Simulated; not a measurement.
Results of r²SCAN+rVV10 (PAW) for cubic perovskite PbTiO3 (cubic high-temperature phase).

Input:

Input:
```yaml
crystal:
  lattice:
    - [3.8438798041, 0.0, 0.0]
    - [0.0, 3.8438798041, 0.0]
    - [0.0, 0.0, 3.8438798041]
  atoms:
    - { symbol: Ti, position: [0.5, 0.5, 0.5] }
    - { symbol: Pb, position: [0.0, 0.0, 0.0] }
    - { symbol: O, position: [0.5, 0.0, 0.5] }
    - { symbol: O, position: [0.0, 0.5, 0.5] }
    - { symbol: O, position: [0.5, 0.5, 0.0] }
basis:
  ecutwfc: 560
  ecutrho_ratio: 4
  xc_grid: 3
kpoints:
  mp_grid: { grid: [8, 8, 8] }
hamiltonian:
  xc: r2scan
  dispersion: rvv10
  pseudopotentials: { kind: paw }
scf:
  occupations: { method: fermi_dirac, width: 0.01 }
  convergence: { dr2_threshold: 0.0000000005 }
output:
  forces: true
  stress: true
  eigenvalues: true
```

### Question
How many irreducible k-points, plane waves at Γ does the program set up, and what pressure does the run end with?

### Answer
35 irreducible k-points, 1743 plane waves at Γ; P = 14.03 GPa, so the cell is compressed on average and its volume would grow at this level.

From the output:

```
Crystal: 5 atoms, lattice volume = 56.795 Å³
Basis set: ecut = 560 eV, 1743 PW (Γ), exchange–correlation on 90×90×90 points (27 copies of the dense FFT grid, shifted against one another)
Bands: 27, of which v1, the nominal top of the filled ones, is band 22 counted from 1 (21 counted from 0)
Symmetry: 48 space group operations
Space group: Pm-3m (ITA 221), of the structure as read, at distance tolerance 3.8e-5 Å
k-points: 35 of 512
Functional: x = r2scan, c = r2scan + rvv10(b = 11.95, C = 0.0093); τ floored in thin density (d = 2e-4 eV/Å³)
SCF iter   1: F=—  HF=-16130.854426 eV  |F-HF|=—  |Δ(HF+E_count)|=         —  Δρ=1.90e-2  dr2=2.35e-1  dr2_τ=2.45e-1
SCF iter   2: F=—  HF=-16130.930697 eV  |F-HF|=—  |Δ(HF+E_count)|=   7.63e-2  Δρ=7.57e-3  dr2=1.21e-2  dr2_τ=9.14e-3
  ...
SCF iter   8: F=—  HF=-16130.929979 eV  |F-HF|=—  |Δ(HF+E_count)|=   9.89e-9  Δρ=3.74e-6  dr2=7.58e-9  dr2_τ=2.63e-10
SCF iter   9: F=-16130.929979 eV  HF=-16130.929979 eV  |F-HF|=9.64e-11  |Δ(HF+E_count)|=  8.57e-10  Δρ=4.73e-7  dr2=1.27e-10  dr2_τ=1.38e-11
SCF 1 converged in 9 iterations: F = -16130.929979 eV  dr2 = 1.27e-10
SCF converged after 9 iterations
Free energy (F): -16130.929979 eV
Internal energy: -16130.929979 eV  (E = F + TS)
E sigma→0 (E₀):  -16130.929979 eV
Fermi energy:    12.953919 eV
--- Forces (eV/Å), atoms counted from 1 ---
  atom   1  Ti     0.00000000    -0.00000000     0.00000000
  atom   2  Pb    -0.00000000     0.00000000     0.00000000
  atom   3  O     -0.00000000    -0.00000000    -0.00000000
  atom   4  O      0.00000000    -0.00000000     0.00000000
  atom   5  O      0.00000000    -0.00000000     0.00000000
--- Stress (GPa, compression-positive) ---
       14.025459      -0.000000       0.000000
       -0.000000      14.025459       0.000000
        0.000000       0.000000      14.025459
  P = ⅓ Tr σ = 14.0255 GPa (140.255 kbar)
```

The cell is one volume of an energy–volume scan, off the minimum.

The PAW data were made under PBE.

Note: held by symmetry at 0 K, a high-temperature phase can be a saddle point.

Cost on a shared machine: about 15 core-seconds (a rough figure).

The program is an electronic-structure code.
